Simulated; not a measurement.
The reference is SnSe2 in the CdI2 type structure (space group P-3m1, No. 164; a = 3.7935 Å, c = 5.7425 Å; layered, stacked along the Cartesian z axis).

Levels (PAW, earlier PAW set): PBEsol-D3(BJ) (420 eV, no SOC); HSE06+SOC (420 eV, with spin-orbit coupling).

The geometry is relaxed with PBEsol-D3(BJ).

```
Property                Result
----------------------  ------
PBEsol-D3(BJ) band gap    zero
```

Task: How does going to HSE06+SOC change the band gap?

Result: The band gap changes from zero to 0.66 eV.

Single points use the geometry relaxed with PBEsol-D3(BJ). HSE06 gaps are upper bounds (no full band path). The spin-orbit shifts are approximate. Whether these cells are dynamically stable was not tested. The runs without spin-orbit coupling are not spin-polarised. Gaps under 0.05 eV, about the width of the smearing, are given as zero. The zero or small gap of SnSe2 can change with the level of theory.
